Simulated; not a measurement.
Results of PBEsol+SOC (plane waves, PAW) for cubic perovskite CsPbBr3 (cubic high-temperature phase).

Settings: plane-wave cutoff 520 eV, 6×6×6 k mesh, Fermi–Dirac smearing 0.01 eV, PAW data made under PBE.

Properties against volume:

```
V (Å³/atom)  P (GPa)  direct gap at Γ (eV)  smallest gap on the k mesh (eV)
-----------  -------  --------------------  -------------------------------
37.884          1.50                 4.866                            0.080
38.690          0.95                 4.833                            0.020
39.496          0.45                 4.802                            0.114
40.303          0.00                 4.773                            0.201
41.109         -0.40                 4.744                            0.283
41.915         -0.76                 4.717                            0.358
42.721         -1.08                 4.691                            0.427
```

The fundamental gap (0.20 eV at the equilibrium volume, with added k points) lies elsewhere than Γ–Γ. It shrinks on compression, closes between 38.690 and 37.884 Å³/atom and reopens with the band edges inverted, so the 0.080 eV at the smallest volume is an inverted gap. PBEsol with spin–orbit coupling strongly underestimates this compound's gap, and the real crystal isn't expected to invert at such low pressures.

Note: these are single points with the cell held cubic and only its volume changed, so the structure can be a saddle point above a distorted one.
